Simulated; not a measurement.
Zn(S,O): Zn$_{16}$OS$_{15}$

A 32-atom cell of Zn(S,O) started in the zinc blende structure, site fractions S 0.938, O 0.062, short-range order -0.07 among the nearest mixed sites of the first mixed sublattice (0 is random, a negative value favours unlike neighbours), space group I-43m at the end, an ordered arrangement that its symmetry holds.

The mixing enthalpy is taken against the end members in the zinc blende type (which need not be the stable form of ZnO), relaxed in the same cell and mesh.

Calculation: PBE (plane waves to 420 eV, PAW). Scalar-relativistic, without spin–orbit coupling; PBE gaps are too small against experiment. Its k-point mesh 3×3×3, Fermi–Dirac width 0.01 eV.

The volume per atom is 19.57 Å³ and the S–Zn bonds (within 1.22 times the sum of covalent radii) is 2.354 Å on average, from 2.337 to 2.377 (60). The O–Zn bonds (within 1.22 times the sum of covalent radii) is 2.072 Å on average, from 2.072 to 2.072 (4). The mixing enthalpy per site of the mixed sublattice is 34 meV, the departure of the mean lattice parameter from Vegard's line comes out as under 0.15 %, inside the noise of the relaxations and the PBE gap over the mesh and listed points off it comes out as 1.69 eV.

```xyz
32
Lattice="-5.3893 5.3893 5.3893 5.3893 -5.3893 5.3893 5.3893 5.3893 -5.3893" Properties=species:S:1:pos:R:3 pbc="T T T"
Zn     5.5401     2.5438    -2.8455
Zn     5.3667    -0.0226     0.0013
Zn     5.3906    -2.6720     2.7173
Zn     2.7173     5.3667    -2.6959
Zn    -0.0226     0.0013    -0.0226
Zn     2.7173     2.6934    -0.0226
Zn     2.7173     0.0013     2.7173
Zn     5.3667     2.7173     2.6934
Zn     2.7173    -2.6720     5.3906
Zn     0.1508     5.5401     0.1508
Zn    -0.0226     2.6934     2.7173
Zn     2.5438     5.5401     2.5438
Zn     0.0013    -0.0226     5.3667
Zn     2.6934     2.7173     5.3667
Zn    -2.6959     5.3667     2.7173
Zn    -2.8455     2.5438     5.5401
S      1.3447    -1.3922     3.9971
S      6.7366     1.3473     1.3473
S      1.3447     4.0868    -1.3025
S     -1.3922     1.3500     4.0868
S      1.3473     1.3473     1.3473
S      3.9971     4.0868     1.3500
S      4.0868     1.3447     4.0868
S     -4.0393     3.9971     4.0868
S     -1.3025     4.0868     1.3447
O      1.3473     6.7366     1.3473
S      1.3500     4.0868     3.9971
S      3.9971    -4.0447     3.9971
S      1.3473     1.3473     6.7366
S      4.0868     3.9971    -4.0393
S      4.0868     1.3500    -1.3922
S      3.9971    -1.3922     1.3447
```
